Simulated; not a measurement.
The reference is KNbO3 (space group P4mm, No. 99; a = 3.969 Å, c = 4.067 Å).

Modification: a hydrostatic pressure of 10 GPa.

Levels (PAW): PBEsol (420 eV, no spin-orbit coupling); r2SCAN (500 eV, without spin-orbit coupling); HSE06 (420 eV, no spin-orbit coupling).

One geometry, relaxed with PBEsol, under each level:

```json
[
 {"level": "PBEsol", "band gap": "1.63 eV", "lowest conduction level above the VBM at special points": "Γ 1.63 eV; Z 1.77 eV; X 2.06 eV; R 4.57 eV", "pressure": "10.00 GPa"},
 {"level": "r2SCAN", "band gap": "2.09 eV", "lowest conduction level above the VBM at special points": "Γ 2.09 eV; Z 2.22 eV; X 2.49 eV; R 4.97 eV", "pressure": "12.05 GPa"},
 {"level": "HSE06", "band gap": "3.00 eV", "lowest conduction level above the VBM at special points": "Γ 3.00 eV; Z 3.14 eV; X 3.41 eV", "pressure": "–"}
]
```

Single points use the geometry relaxed with PBEsol. Their cutoffs differ, which shifts pressures a little. The hybrid gap comes from the SCF mesh plus the semilocal run's edge points and a few special points and is an upper bound. Load acts through the strain it causes; cell and atoms are relaxed under it. Whether these cells are dynamically stable was not tested. No other phases were tried under pressure. This is not the structure that KNbO3 has at room temperature and ambient pressure.
